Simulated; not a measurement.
```
CELL_PARAMETERS angstrom
      7.31014     4.21923    -0.00538
     -2.43568     4.21745    -0.00051
     -0.00662    -0.00541    13.25879
ATOMIC_POSITIONS crystal
  Al 0.00372 0.99780 0.84881
  Ga 0.49652 0.50261 0.85419
  Ga 0.33373 0.00208 0.19197
  Al 0.16526 0.50063 0.52135
  Al 0.83216 0.49813 0.18731
  Al 0.66809 0.99903 0.52065
  Al 0.99627 0.99882 0.35294
  Al 0.50331 0.50099 0.35331
  Al 0.33301 0.99947 0.68295
  Al 0.16888 0.50039 0.01647
  Al 0.83414 0.50045 0.68458
  Ga 0.66408 0.99930 0.02343
  Ga 0.00175 0.99828 0.14486
  Al 0.49807 0.50190 0.14943
  Ga 0.33327 0.00002 0.47684
  Al 0.16639 0.49746 0.81160
  Al 0.83342 0.49990 0.48173
  Al 0.66766 0.00228 0.81136
  Al 0.99915 0.00087 0.64701
  Al 0.50143 0.49888 0.64814
  Al 0.33047 0.99973 0.98194
  Al 0.16343 0.49861 0.31794
  Ga 0.83676 0.50115 0.97434
  Al 0.66936 0.00132 0.31665
  O  0.01335 0.65541 0.41917
  O  0.52037 0.15700 0.41558
  O  0.34300 0.65326 0.74684
  O  0.18253 0.15789 0.07994
  O  0.84872 0.15432 0.74797
  O  0.67855 0.64644 0.08756
  O  0.81962 0.15302 0.41788
  O  0.31966 0.63916 0.41703
  O  0.15329 0.15092 0.74843
  O  0.99042 0.64029 0.08438
  O  0.65590 0.65839 0.74646
  O  0.48054 0.16554 0.08289
  O  0.98582 0.34690 0.58348
  O  0.48963 0.84545 0.58466
  O  0.31314 0.34085 0.91597
  O  0.15044 0.84307 0.25598
  O  0.82250 0.85597 0.91199
  O  0.65198 0.34356 0.25094
  O  0.83445 0.80542 0.58320
  O  0.33173 0.31058 0.58505
  O  0.16638 0.80260 0.91609
  O  0.99768 0.31018 0.25394
  O  0.66827 0.30126 0.91198
  O  0.50654 0.80134 0.25280
  O  0.17754 0.84346 0.58547
  O  0.68142 0.34688 0.58284
  O  0.51000 0.86063 0.91476
  O  0.34640 0.36178 0.25251
  O  0.02062 0.33954 0.91324
  O  0.84453 0.84031 0.25402
  O  0.15931 0.19929 0.41647
  O  0.66707 0.69478 0.41849
  O  0.50130 0.18934 0.74535
  O  0.33524 0.69153 0.08067
  O  0.00004 0.69311 0.74952
  O  0.83167 0.20041 0.08663
```

The mixing enthalpy is taken against the end members in the corundum type (which need not be the stable form of Ga2O3), relaxed in the same cell and mesh.

All values below come from PBE (plane waves to 420 eV, PAW). Scalar-relativistic, without spin–orbit coupling; PBE gaps are too small against experiment. Its k-point mesh 3×4×2, Fermi–Dirac width 0.01 eV.

Question: Give the composition and order of this alloy cell, and its volume, bond lengths, mixing enthalpy and gap.

Answer: A 60-atom cell of (Al,Ga)2O3 started in the corundum structure, site fractions Al 0.750, Ga 0.250, short-range order 0.00 in the first shell of the mixed sites (0 is random, a negative value favours unlike neighbours), space group P1 at the end.
| Property | Value |
|---|---|
| volume per atom | 9.08 Å³ |
| Al–O bonds | 1.942 Å on average, from 1.866 to 2.032 (108) |
| Ga–O bonds | 2.006 Å on average, from 1.904 to 2.131 (36) |
| mixing enthalpy per site of the mixed sublattice | 26 meV |
| departure of the mean lattice parameter from Vegard's line | under 0.15 %, inside the noise of the relaxations |
| PBE gap over the mesh and listed points off it | 4.49 eV |
